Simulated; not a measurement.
Base system: InAs in the zinc blende structure (space group F-43m, No. 216; a = 6.1863 Å). Axes: x, y, z lie along the cube axes.

Method: PBE, PAW, 420 eV (no spin-orbit coupling).

Before the change:

| Property | Result |
|---|---|
| Shortest interatomic distance | 2.679 Å |
| Pressure | 0.0 GPa |
| Band gap | zero |

Perturbation: biaxial strain −2.50 %, plane normal [111], relaxed out of plane (Cartesian); in-plane vectors clamped, the third vector and the atoms free.

Problem. What does the calculation give for the energy relative to the base, shortest interatomic distance, pressure and band gap after the change?

Solution. The energy goes up by 13 meV/atom; the shortest interatomic distance falls by 0.0383 Å to 2.640 Å; the pressure (mean of the normal stresses, compression positive) goes from zero to 1.9 GPa; the band gap remains zero.

No phonon test of stability was made. The final runs are not spin-polarised. A zero or small gap of InAs can be the functional's error rather than a property of the material.
